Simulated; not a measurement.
The structure below was relaxed with PBE-D3(BJ)/PAW, no SOC, earlier PAW set.

Space group P4/nmm, origin choice 1 (No. 129); a = b = 3.5282 Å, c = 5.0899 Å, α = β = γ = 90.00°

| atom | site | symmetry | x | y | z |
|---|---|---|---|---|---|
| Ge | 2c | 4mm | 0.5000 | 0.0000 | 0.3298 |
| Pt | 2c | 4mm | 0.0000 | 0.5000 | 0.1704 |

Task: Write out a cell with all atoms.

Result: 
```
PtGe
1.0
    3.52823     0.00000     0.00000
    0.00000     3.52823     0.00000
    0.00000     0.00000     5.08994
Ge Pt
2 2
Direct
  0.00000   0.50000   0.67023
  0.50000   0.00000   0.32977
  0.00000   0.50000   0.17038
  0.50000   0.00000   0.82962
```
This is the conventional cell.

Stability against distortions was not tested. All final runs are without spin polarisation. The cell was made from GeS by this change: S → Pt; the result is a hypothetical phase, not in the database extracts checked. The D3 term's C6 switches between coordination references near this geometry, which can add small steps to energies.
